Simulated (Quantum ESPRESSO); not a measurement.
# Worked example: self-consistent single point of LaSi2Ir2 (I4/mmm, 5 atoms in the cell) in Quantum ESPRESSO

Computed with PBEsol, GBRV 1.5 ultrasoft (PBESOL) pseudopotentials (plane waves; Quantum ESPRESSO).

The input file:

```fortran
&control
 calculation = 'scf'
 prefix = 'scf'
 outdir = './tmp/'
 pseudo_dir = './'
 tprnfor = .true.
 tstress = .true.
/
&system
 ibrav = 0
 nat = 5
 ntyp = 3
 ecutwfc = 40
 ecutrho = 320
 occupations = 'smearing'
 smearing = 'gauss'
 degauss = 0.019992
/
&electrons
 conv_thr = 1.0d-9
/
ATOMIC_SPECIES
La   138.9055  la_pbesol_v1.uspp.F.UPF
Si    28.0850  si_pbesol_v1.uspp.F.UPF
Ir   192.2170  ir_pbesol_v1.2.uspp.F.UPF
ATOMIC_POSITIONS crystal
La    0.0000000000    0.0000000000    0.0000000000
Si    0.6290400000    0.6290400000    0.0000000000
Si    0.3709600000    0.3709600000    0.0000000000
Ir    0.2500000000    0.7500000000    0.5000000000
Ir    0.7500000000    0.2500000000    0.5000000000
K_POINTS automatic
9 9 9  0 0 0
CELL_PARAMETERS angstrom
  -2.0649300000     2.0649300000     5.1736100000
   2.0649300000    -2.0649300000     5.1736100000
   2.0649300000     2.0649300000    -5.1736100000
```

The program printed (abridged):

```
     Message from routine setup:
     using ibrav=0 with symmetry is DISCOURAGED, use correct ibrav instead
     G-vector sticks info
     --------------------
     sticks:   dense  smooth     PW     G-vecs:    dense   smooth      PW
     Sum        2733    1369    431                57559    20343    3591

     bravais-lattice index     =            0
     lattice parameter (alat)  =      11.2266  a.u.
     unit-cell volume          =     595.4715 (a.u.)^3
     number of atoms/cell      =            5
     number of atomic types    =            3
     number of electrons       =        49.00
     number of Kohn-Sham states=           30
     kinetic-energy cutoff     =      40.0000  Ry
     charge density cutoff     =     320.0000  Ry
     scf convergence threshold =      1.0E-09
     mixing beta               =       0.7000
     number of iterations used =            8  plain     mixing
     Exchange-correlation= SLA  PW   PSX  PSC
                           (   1   4  10   8   0   0   0)

     crystal axes: (cart. coord. in units of alat)
               a(1) = (  -0.347580   0.347580   0.870848 )
               a(2) = (   0.347580  -0.347580   0.870848 )
               a(3) = (   0.347580   0.347580  -0.870848 )

     reciprocal axes: (cart. coord. in units 2 pi/alat)
               b(1) = (  0.000000  1.438520  0.574153 )
               b(2) = (  1.438520  0.000000  0.574153 )
               b(3) = (  1.438520  1.438520  0.000000 )

     ./la_pbesol_v1.uspp.F.UPF
     Pseudo is Ultrasoft + core correction, Zval = 11.0
     Using radial grid of  995 points,  8 beta functions with:
     Q(r) pseudized with  8 coefficients,  rinner =    1.700   1.700   1.700
                                                       1.700   1.700   1.700
                                                       1.700

     ./si_pbesol_v1.uspp.F.UPF
     Pseudo is Ultrasoft + core correction, Zval =  4.0
     Using radial grid of  899 points,  6 beta functions with:
     Q(r) pseudized with  8 coefficients,  rinner =    0.900   0.900   0.900
                                                       0.900   0.900

     ./ir_pbesol_v1.2.uspp.F.UPF
     Pseudo is Ultrasoft + core correction, Zval = 15.0
     Using radial grid of  983 points,  7 beta functions with:
     Q(r) pseudized with  8 coefficients,  rinner =    1.400   1.400   1.400
                                                       1.400   1.400

     atomic species   valence    mass     pseudopotential
     La               11.00   138.90550     La( 1.00)
     Si                4.00    28.08500     Si( 1.00)
     Ir               15.00   192.21700     Ir( 1.00)

     16 Sym. Ops., with inversion, found

   Cartesian axes

     site n.     atom                  positions (alat units)
         1        La     tau(   1) = (   0.0000000   0.0000000   0.0000000  )
         2        Si     tau(   2) = (   0.0000000   0.0000000   1.0955969  )
         3        Si     tau(   3) = (   0.0000000   0.0000000   0.6460998  )
         4        Ir     tau(   4) = (   0.3475795   0.0000000   0.4354242  )
         5        Ir     tau(   5) = (   0.0000000   0.3475795   0.4354242  )

     number of k points=    75  Gaussian smearing, width (Ry)=  0.0200
                       cart. coord. in units 2pi/alat
        k(    1) = (   0.0000000   0.0000000   0.0000000), wk =   0.0027435
        k(    2) = (   0.1598355   0.1598355   0.0000000), wk =   0.0109739
        k(    3) = (   0.3196710   0.3196710   0.0000000), wk =   0.0109739
   [... 72 lines left out ...]

     Dense  grid:    57559 G-vectors     FFT dimensions: (  64,  64,  64)

     Smooth grid:    20343 G-vectors     FFT dimensions: (  45,  45,  45)

     Initial potential from superposition of free atoms

     starting charge      47.9693, renormalised to      49.0000

     negative rho (up, down):  8.038E-01 0.000E+00

     Self-consistent Calculation

     iteration #  1     ecut=    40.00 Ry     beta= 0.70
     Davidson diagonalization with overlap
     ethr =  1.00E-02,  avg # of iterations =  2.0

     negative rho (up, down):  5.635E-01 0.000E+00

     total energy              =    -481.31263114 Ry
     estimated scf accuracy    <       5.62575630 Ry

     iteration #  2     ecut=    40.00 Ry     beta= 0.70
     Davidson diagonalization with overlap
     ethr =  1.00E-02,  avg # of iterations =  6.3

     negative rho (up, down):  6.366E-01 0.000E+00

     total energy              =    -482.67283403 Ry
     estimated scf accuracy    <      21.55459455 Ry

     iteration #  3     ecut=    40.00 Ry     beta= 0.70
     Davidson diagonalization with overlap
     ethr =  1.00E-02,  avg # of iterations =  2.6

     negative rho (up, down):  6.588E-01 0.000E+00

     total energy              =    -484.93305261 Ry
     estimated scf accuracy    <       0.74766741 Ry

   [... 8 blocks of this kind left out ...]

     iteration # 12     ecut=    40.00 Ry     beta= 0.70
     Davidson diagonalization with overlap
     ethr =  8.96E-11,  avg # of iterations =  3.3

     negative rho (up, down):  6.846E-01 0.000E+00

     total energy              =    -485.02602532 Ry
     estimated scf accuracy    <          1.6E-09 Ry

     iteration # 13     ecut=    40.00 Ry     beta= 0.70
     Davidson diagonalization with overlap
     ethr =  3.27E-12,  avg # of iterations =  5.4

     negative rho (up, down):  6.846E-01 0.000E+00

     End of self-consistent calculation

          k = 0.0000 0.0000 0.0000 (  2547 PWs)   bands (ev):

   -33.5616 -33.5616 -33.3794 -33.3794 -33.2902 -33.2499 -16.3534  -0.2065
    -0.0243  -0.0243   4.5809   7.3169   9.2055  10.5024  10.8873  10.8873
    12.8709  12.9990  12.9990  13.3016  13.8996  14.6132  14.6336  14.6336
    15.1389  16.2676  17.5137  17.5137  18.4941  18.5330

          k = 0.1598 0.1598 0.0000 (  2523 PWs)   bands (ev):

   -33.5643 -33.5385 -33.4037 -33.3773 -33.2877 -33.2521 -16.3473  -0.1952
    -0.1040  -0.0649   4.8819   7.4052   9.4389  10.4233  10.9156  11.0665
    12.1597  12.3007  13.3775  13.6453  13.8701  14.1993  14.3155  14.6518
    15.2027  16.4984  16.7453  17.7624  18.5550  18.5667

   [... 73 blocks of this kind left out ...]

     the Fermi energy is    15.8955 ev

!    total energy              =    -485.02602533 Ry
     estimated scf accuracy    <          2.3E-10 Ry
     smearing contrib. (-TS)   =      -0.00488003 Ry
     internal energy E=F+TS    =    -485.02114530 Ry

     The total energy is F=E-TS. E is the sum of the following terms:
     one-electron contribution =    -103.89508612 Ry
     hartree contribution      =      83.87082617 Ry
     xc contribution           =    -158.14578049 Ry
     ewald contribution        =    -306.85110486 Ry

     convergence has been achieved in  13 iterations

     negative rho (up, down):  6.846E-01 0.000E+00

     Forces acting on atoms (cartesian axes, Ry/au):

     atom    1 type  1   force =     0.00000000    0.00000000    0.00000000
     atom    2 type  2   force =     0.00000000    0.00000000   -0.00660173
     atom    3 type  2   force =     0.00000000    0.00000000    0.00660173
     atom    4 type  3   force =     0.00000000    0.00000000    0.00000000
     atom    5 type  3   force =     0.00000000    0.00000000    0.00000000

     Total force =     0.009336     Total SCF correction =     0.000004

     negative rho (up, down):  6.846E-01 0.000E+00
          total   stress  (Ry/bohr**3)                   (kbar)     P=      -36.57
  -0.00027447  -0.00000000  -0.00000000          -40.38       -0.00       -0.00
   0.00000000  -0.00027447  -0.00000000            0.00      -40.38       -0.00
  -0.00000000  -0.00000000  -0.00019680           -0.00       -0.00      -28.95

   JOB DONE.
```

The run converged in 13 iterations.

The starting cell comes from a database of computed structures (which also holds hypothetical and non-ambient phases and stackings), without a prior relaxation at this level. Spin polarisation is off. With a pressure of about -4 GPa the cell is away from its equilibrium volume at this level.

Cost on one core of a shared machine: roughly 3 min.
